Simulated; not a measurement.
Ga₂S₃ under a change: Ga → As

The parent structure is Ga2S3 (space group P-3m1, No. 164; a = 3.5372 Å, c = 9.2264 Å).

Now apply this change: every Ga is replaced by As; the structure is relaxed again.

The values are results of r2SCAN, no spin-orbit coupling, not measurements. Γ-centred 11×11×4 mesh, Fermi–Dirac width 0.05 eV.

```json
{
  "density": "3.83 g/cm³ (base 3.91 g/cm³)",
  "lattice_parameter_a": "3.620 Å (base 3.537 Å)",
  "C/a ratio": "2.598 (base 2.608)",
  "space_group": "P-3m1 (No. 164) (base P-3m1 (No. 164))",
  "shortest_interatomic_distance": "2.489 Å (base 2.334 Å)",
  "band_gap": "1.08 eV (base 0.71 eV)",
  "gap_character": "indirect, k = (0, 0.182, -1/2) in the run's primitive reciprocal basis → Γ (base indirect, K–Γ (53 % along) → M)",
  "smallest_direct_gap": "1.20 eV (base 1.09 eV)",
  "width_of_the_top_valence_band": "1.15 eV (base 0.97 eV)"
}
```

Final structure:

```
CELL_PARAMETERS angstrom
      3.61998     0.00000     0.00000
     -1.80999     3.13500     0.00000
      0.00000     0.00000     9.40545
ATOMIC_POSITIONS crystal
  As 0.33333 0.66667 0.17984
  As 0.66667 0.33333 0.82016
  S  0.00000 0.00000 0.00000
  S  0.33333 0.66667 0.67651
  S  0.66667 0.33333 0.32349
```

A substituted structure can be a hypothetical phase: it was relaxed in the symmetry of its start and not tested for stability. The base is a generated model structure; Ga2S3 need not exist in this form.
